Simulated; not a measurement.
Starting structure for a constructed model of the (111)A surface of zinc-blende GaAs, Ga-terminated, 2x2 Al adatom at H3 (bottom of the slab: 3 H on 4 bottom sites).

```xyz
36
Lattice="8.1256 0.0000 0.0000 -4.0628 7.0370 0.0000 0.0000 0.0000 29.5000" Properties=species:S:1:pos:R:3 pbc="T T T"
As     0.0000     0.0000     9.6654
As     4.0628     0.0000     9.6654
As    -2.0314     3.5185     9.6654
As     2.0314     3.5185     9.6654
Ga     2.0314     1.1728    10.4947
Ga     6.0942     1.1728    10.4947
Ga     0.0000     4.6913    10.4947
Ga     4.0628     4.6913    10.4947
As     2.0314     1.1728    12.9827
As     6.0942     1.1728    12.9827
As     0.0000     4.6913    12.9827
As     4.0628     4.6913    12.9827
Ga     0.0000     2.3457    13.8120
Ga     4.0628     2.3457    13.8120
Ga    -2.0314     5.8641    13.8120
Ga     2.0314     5.8641    13.8120
As     0.0000     2.3457    16.2999
As     4.0628     2.3457    16.2999
As    -2.0314     5.8641    16.2999
As     2.0314     5.8641    16.2999
Ga     0.0000     0.0000    17.1293
Ga     4.0628     0.0000    17.1293
Ga    -2.0314     3.5185    17.1293
Ga     2.0314     3.5185    17.1293
As     0.0000     0.0000    19.6172
As     4.0628     0.0000    19.6172
As    -2.0314     3.5185    19.6172
As     2.0314     3.5185    19.6172
Ga     2.0314     1.1728    20.4465
Ga     6.0942     1.1728    20.4465
Ga     0.0000     4.6913    20.4465
Ga     4.0628     4.6913    20.4465
H      0.0000     0.0000     8.1054
H      4.0628     0.0000     8.1054
H     -2.0314     3.5185     8.1054
Al     0.0000     2.3457    21.3946
```

Computed with PBE (plane waves to 420 eV, PAW).

Set-up: 36 atoms, 13.3 Å thick at the start with caps and adatoms (thin: gaps and levels are the slab's own); mesh 3x3x1; 0.025 eV smearing; dipole correction on; 8 atoms held, the rest relaxed; symmetry of the start imposed; no spin, no spin-orbit, no U. Held atoms (counted from 1): 9, 10, 11, 12, 13, 14, 15, 16.

### Question
Which atoms move most when this structure relaxes, how far, and what energy is gained?

### Answer
the energy falls by 1.72 eV. In PBE it lies 0.02 eV a 1x1 cell over the lowest computed structure of the same composition (2x2 Al adatom at T4). Moves over a fifth of the largest (Å, atoms counted from 1):

```tsv
atom	Δx	Δy	Δz
Ga32	0.00	0.00	-0.63
Al36	0.00	0.00	0.61
As4	0.00	0.00	-0.35
As26	0.00	0.00	0.31
Ga29	-0.05	0.03	0.26
Ga31	0.00	-0.06	0.26
Ga30	0.05	0.03	0.25
H33	-0.03	0.01	0.20
H34	0.03	0.02	0.20
H35	-0.01	-0.03	0.20
Ga5	0.00	0.18	0.00
Ga7	0.16	-0.09	0.00
Ga8	-0.15	-0.09	-0.01
Ga22	0.00	0.00	0.18
As1	0.03	-0.01	0.17
As2	-0.03	-0.02	0.17
As3	0.00	0.03	0.17
```

Path of the relaxation:

```tsv
step	E − E_final (eV)
1	1.723
2	0.838
3	0.334
4	0.092
5	0.049
6	0.001
7	0.000
```
